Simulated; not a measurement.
Several settings converged on a (110) slab of SiC (cut from a parent of space group no. 216; 12 atoms in the cell)

```yaml
crystal:
  lattice:
    - [4.38180, 0.00000, 0.00000]
    - [0.00000, 3.09840, 0.00000]
    - [0.00000, 0.00000, 21.74599]
  atoms:
    - { symbol: C, position: [0.25000, 0.75000, 0.32190] }
    - { symbol: C, position: [0.75000, 0.25000, 0.39314] }
    - { symbol: C, position: [0.25000, 0.75000, 0.46438] }
    - { symbol: C, position: [0.75000, 0.25000, 0.53562] }
    - { symbol: C, position: [0.25000, 0.75000, 0.60686] }
    - { symbol: C, position: [0.75000, 0.25000, 0.67810] }
    - { symbol: Si, position: [0.00000, 0.75000, 0.39314] }
    - { symbol: Si, position: [0.50000, 0.25000, 0.32190] }
    - { symbol: Si, position: [0.00000, 0.75000, 0.53562] }
    - { symbol: Si, position: [0.50000, 0.25000, 0.46438] }
    - { symbol: Si, position: [0.00000, 0.75000, 0.67810] }
    - { symbol: Si, position: [0.50000, 0.25000, 0.60686] }
```

Base method: LDA (PW92), default PAW files made with PBE (plane waves).

Base settings: basis.ecutwfc = 420 eV; kpoints.mp_grid.grid = 5 7 1; hamiltonian.xc = lda; hamiltonian.pseudopotentials = {kind: paw} (the program's default PAW files); scf.occupations.method = fermi_dirac; scf.occupations.width = 0.05 eV.

The count of work is k-points × plane waves × bands × iterations; it is no time. 

**The vacuum**

The mesh stays at the base's, so the ladder's end is converged at best in this setting alone.

Only quantities that move along the ladder and can be compared are tabulated.

```csv
vacuum between outermost atoms (Å),free energy less the last step's (meV/atom),largest difference of a force vector from the last step's (eV/Å),gap on the mesh (eV),count of work / last
3.0,-103.28,1.823,0.741,0.25
4.0,-17.11,0.311,0.431,0.31
5.0,-3.51,0.056,0.483,0.38
6.0,-0.86,0.014,0.474,0.46
7.0,-0.24,0.004,0.471,0.39
8.0,-0.07,0.001,0.471,0.42
10.0,0.00,0.000,0.471,0.47
12.0,0.02,0.000,0.471,0.52
14.0,0.01,0.000,0.471,0.58
17.0,0.01,0.000,0.471,0.66
20.0,0.00,0.000,0.471,0.73
25.0,0.01,0.000,0.471,0.87
30.0,0.00,0.000,0.471,1.0
```

Smallest vacuum between outermost atoms (Å) that holds the free energy within 5 meV/atom of the last step, with all finer ones: 5.0, at 0.38 of the last step's count of work; the step before is off by 17 meV/atom.

Smallest vacuum between outermost atoms (Å) that holds the gap on the mesh within 0.05 eV of the last step, with all finer ones: 4.0, at 0.31 of the last step's count of work; the step before is off by 0.27 eV.

Smallest vacuum between outermost atoms (Å) that holds the forces within 0.01 eV/Å of the last step, with all finer ones: 7.0, at 0.39 of the last step's count of work; the step before is off by 0.014 eV/Å.

**The plane-wave cutoff**

The mesh stays at the base's, so the ladder's end is converged at best in this setting alone.

Only quantities that move along the ladder and can be compared are tabulated.

```tsv
basis.ecutwfc	free energy less the last step's (meV/atom)	largest difference of a force vector from the last step's (eV/Å)	gap on the mesh (eV)	count of work / last
210 eV	695.16	0.411	0.480	0.15
250 eV	288.63	0.152	0.463	0.18
295 eV	94.79	0.035	0.473	0.21
355 eV	20.03	0.008	0.471	0.28
420 eV	2.61	0.001	0.471	0.35
505 eV	0.48	0.000	0.471	0.46
630 eV	0.21	0.000	0.471	0.65
840 eV	0.00	0.000	0.471	1.0
```

Coarsest basis.ecutwfc that holds the forces within 0.02 eV/Å of the last step, with all finer ones: 355 eV, at 0.28 of the last step's count of work; the step before is off by 0.035 eV/Å.

Coarsest basis.ecutwfc that holds the free energy within 2 meV/atom of the last step, with all finer ones: 505 eV; the step before is off by 2.6 meV/atom.

On the base run: the starting cell has typed, rounded lattice constants, without a prior relaxation at this level. The slab is cut from that crystal, and its faces are unrelaxed. Its lattice was rescaled by up to half a per cent. Spin polarisation is off, though cut faces can carry moments; a gap of a slab can lie between surface states. In the base run, forces exceed 1 eV/Å. Another mesh or the band path of this cell gives a smaller gap, so this value is not converged in the mesh.

Keys are those of the program.
